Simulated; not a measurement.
```xyz
16
Lattice="-0.0022 4.3326 4.3227 4.2992 0.0311 4.2892 4.3303 4.3303 0.0000" Properties=species:S:1:pos:R:3 pbc="T T T"
Al     0.0055    -0.0001    -0.0100
Al     2.1653     2.1597    -0.0100
Al     2.1701    -0.0049     2.1516
Ta     4.2328     2.2627     2.1239
Al     0.0123     2.1528     2.1648
Al     2.1475     4.3480     2.1883
Ta     2.1447     2.1739     4.2700
Ta     4.3216     4.3507     4.2700
C      2.1560     2.1670     2.1427
C      4.3284     4.3395     2.1427
C      4.3230     2.1725     4.2896
C      6.4831     4.3427     4.3200
C      2.1345     4.3610     4.3336
C      4.3113     6.5144     4.2978
N      4.3083     4.3065     6.4981
N      6.5193     6.5175     6.4981
```

Calculation: r2SCAN (plane waves to 500 eV, PAW). No spin–orbit coupling; the runs are not spin-polarised. Its k-point mesh 6×6×6, Fermi–Dirac width 0.05 eV.

Give the composition and order of this alloy cell, and its volume and bond lengths.

A 16-atom cell of (Ta,Al)(N,C) started in the rock salt structure, site fractions Ta 0.375, Al 0.625, N 0.250, C 0.750, short-range order in the first shell -0.07 on the metal sites and -0.11 on the C/N sites (0 is random, a negative value favours unlike neighbours), space group Cm at the end.
* **volume per atom**: 10.03 Å³
* **Al–C bonds**: 2.153 Å on average, from 2.132 to 2.181 (22)
* **C–Ta bonds**: 2.151 Å on average, from 2.079 to 2.188 (14)
* **Al–N bonds**: 2.127 Å on average, from 2.105 to 2.141 (8)
* **N–Ta bonds**: 2.260 Å on average, from 2.229 to 2.291 (4)
* **structure type**: still a distorted rock salt, each atom with six neighbours of the other sublattice
